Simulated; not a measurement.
# Response to strain in KF

Consider KF in the rock salt structure (space group Fm-3m, No. 225; a = 5.3068 Å). Axes: x, y, z lie along the cube axes.

Strains are applied to the cell and any free atomic positions relax; under biaxial strain the out-of-plane vector relaxes too.

Method: DFT with PBEsol, PAW potentials and a 420 eV plane-wave cutoff, spin-orbit coupling left out.

Notes on the quantities. in-plane stress: mean in-plane stress (compression positive); energy relative to the base: free energy F.

| change | out-of-plane strain | in-plane stress | energy relative to the base |
|---|---|---|---|
| base | – | – | 0 meV/atom |
| biaxial strain −3.00 %, plane normal [001], relaxed out of plane | +1.36 % | +2.9 GPa | +9.4 meV/atom |
| biaxial strain −2.50 %, plane normal [001], relaxed out of plane | +1.13 % | +2.4 GPa | +6.4 meV/atom |
| biaxial strain −1.50 %, plane normal [001], relaxed out of plane | +0.66 % | +1.3 GPa | +2.2 meV/atom |
| biaxial strain −0.50 %, plane normal [001], relaxed out of plane | +0.21 % | +0.4 GPa | +0.2 meV/atom |
| biaxial strain +0.50 %, plane normal [001], relaxed out of plane | -0.23 % | -0.4 GPa | +0.3 meV/atom |
| biaxial strain +1.00 %, plane normal [001], relaxed out of plane | -0.43 % | -0.7 GPa | +0.9 meV/atom |
| biaxial strain +1.50 %, plane normal [001], relaxed out of plane | -0.64 % | -1.1 GPa | +2.0 meV/atom |
| biaxial strain +2.00 %, plane normal [001], relaxed out of plane | -0.83 % | -1.4 GPa | +3.4 meV/atom |
| biaxial strain +2.50 %, plane normal [001], relaxed out of plane | -1.02 % | -1.6 GPa | +5.1 meV/atom |

Stability against distortions was not tested.
